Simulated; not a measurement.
# CsSnBr3: response to strain

Base system: CsSnBr3 in the cubic perovskite structure (space group Pm-3m, No. 221; a = 5.896 Å). Axes: x, y, z lie along the cube axes.

Strains are applied to the cell and any free atomic positions relax.

Levels (PAW, earlier PAW set): PBE (420 eV, scalar-relativistic without spin-orbit coupling); HSE06 (420 eV, no spin-orbit coupling); PBE+SOC (420 eV, with spin-orbit coupling).

Band gaps by level, all at the geometries relaxed with PBE:

```json
[
 {"case": "base", "PBE": "0.65 eV", "HSE06": "1.10 eV", "PBE+SOC": "0.30 eV"},
 {"case": "uniaxial strain ε_xx = +5.41 %", "PBE": "0.69 eV", "HSE06": "1.16 eV", "PBE+SOC": "0.47 eV"},
 {"case": "strain tensor (xx, yy, zz, yz, xz, xy) = (−0.57, +0.41, −0.39, −2.08, −0.83, +0.48) %", "PBE": "0.55 eV", "HSE06": "0.99 eV", "PBE+SOC": "0.26 eV"}
]
```

Single points use the geometry relaxed with PBE. HSE06 gaps are upper bounds (no full band path). The spin-orbit shifts are approximate. No phonon test of stability was made. Many cubic perovskites are stable only at high temperature; tilts and polar distortions were not tested. A zero or small gap of CsSnBr3 under strain tensor (xx, yy, zz, yz, xz, xy) = (−0.57, +0.41, −0.39, −2.08, −0.83, +0.48) % and CsSnBr3 can be the functional's error rather than a property of the material.
